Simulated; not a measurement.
**Bare Ir wire along [110], 7 atoms a period**

These are PBE (plane waves to 420 eV, PAW) values and carry that method's errors. Mesh 1×1×22. No spin polarisation, so a magnetic state wasn't tested. One-dimensional cell, images about 11 Å apart. An idealised model, cut from the bulk lattice. Symmetry and one short period hold its shape; lower forms weren't sought. Values not marked SOC lack spin–orbit coupling. Buckling under compression is shut out by symmetry and the short period.

| Item | Value |
|---|---|
| period along the axis (7 atoms) | 2.639 Å |
| largest distance between nuclei across the axis | 5.21 Å |
| energy over the bulk Ir | +1583 meV/atom |
| PBE gap | none (under 0.01 eV) |
| axial stiffness dF/dε | 201 nN |

```xyz
7
Lattice="16.5000 0.0000 0.0000 0.0000 15.0000 0.0000 0.0000 0.0000 2.6387" Properties=species:S:1:pos:R:3 pbc="T T T"
Ir     5.6454     7.5000     2.6387
Ir     6.9039     5.6271     1.3193
Ir     6.9039     9.3729     1.3193
Ir     8.2500     7.5000     0.0000
Ir     9.5961     5.6271     1.3193
Ir     9.5961     9.3729     1.3193
Ir    10.8546     7.5000     0.0000
```
